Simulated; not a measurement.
# How the band gap of AgI (Fm-3m, No. 225; start mp-22919; another space group than a measured phase of this formula) moves with the method

No measured value is used here.

| level (code) | value (eV) |
|---|---|
| LDA | 0.28 (indirect) |
| PBEsol+SOC | ? |
| HSE06+SOC | 1.31 (indirect) |
| PBE0 | 2.27 (indirect) |

### Question
What belongs in the gaps?

### Answer

- PBEsol+SOC, value (eV): 0.14 (indirect)

Computed values are for a static lattice. Spin–orbit coupling is included only where a level's name says +SOC; with heavier elements it mostly lowers gaps and can invert bands.  Values are at the PBEsol cell. Cutoffs and k meshes differ between the levels. The program's density-functional and Hartree–Fock values are scalar-relativistic unless marked +SOC, with PAW data made under PBE.

A start named mp-… is a Materials Project structure, which can be a computed phase never made.
